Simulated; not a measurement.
Here is the system:

Host crystal: wurtzite ZnO, with a band gap (PBE, scalar-relativistic without spin-orbit coupling).

End structure of Cl on the 1x1 (10-10) surface of wurtzite ZnO (cut with top plane O + Zn), one in a 2x1 cell, started at the site 'over O at depth 0.9 Å':

```xyz
33
Lattice="6.5590 0.0000 0.0000 0.0000 5.2938 0.0000 0.0000 0.0000 28.5000" Properties=species:S:1:pos:R:3 pbc="T T T"
O      1.6397     1.9980     9.5337
O      4.9192     1.9980     9.5337
Zn     1.6397     5.4592     9.8703
Zn     4.9192     5.4592     9.8703
O      0.0000     4.6170    10.4747
O      3.2795     4.6170    10.4747
Zn     0.0000     2.6193    10.3425
Zn     3.2795     2.6193    10.3425
O      0.0000     1.9680    12.3364
O      3.2795     1.9680    12.3364
Zn     0.0000     5.2726    12.4339
Zn     3.2795     5.2726    12.4339
O      1.6397     4.6064    13.3227
O      4.9192     4.6064    13.3227
Zn     1.6397     2.5965    13.2567
Zn     4.9192     2.5965    13.2567
O      1.5915     1.9669    15.1695
O      4.9675     1.9669    15.1695
Zn     1.6205     5.2607    15.2333
Zn     4.9384     5.2607    15.2333
O      0.0000     4.6046    16.1476
O      3.2795     4.5962    16.0642
Zn     0.0000     2.5982    16.2442
Zn     3.2795     2.6096    16.0283
O      0.0000     1.9333    18.1978
O      3.2795     1.8727    17.8259
Zn     0.0000     5.2129    18.1316
Zn     3.2795     5.2078    18.0412
O      1.6529     4.5081    18.7519
O      4.9061     4.5081    18.7519
Zn     1.7594     2.5933    18.9706
Zn     4.7996     2.5933    18.9706
Cl     3.2795     2.2139    20.7512
```

Model: 33-atom slab, 9.4 Å thick at the start under the adsorbate (thin: gaps and levels are the slab's own), 3x3x1 mesh, Fermi-Dirac 0.01 eV, dipole correction, single point; on the structure that PBE left under its start's symmetry; spin-polarised, ending with about 1.0 μB a cell; orders that need a larger cell were not tried, no spin-orbit, no U, no dispersion correction. The program's check for a lower electronic state was not made. It is one chosen start, not shown to be the lowest state of the adsorbate.

A negative adsorption energy means that the adsorbate is more stable on the surface than in its reference.

**Question.** Give the change of the step from the bottom to the top vacuum level, against the clean slab at the level HSE06, at the PBE geometry and the start's symmetry.

**Answer.** 0.71 eV

**Question.** What is the computed adsorption energy against ½ Cl2(g) at the same level (HSE06, at the PBE geometry and the start's symmetry)?

**Answer.** 0.25 eV
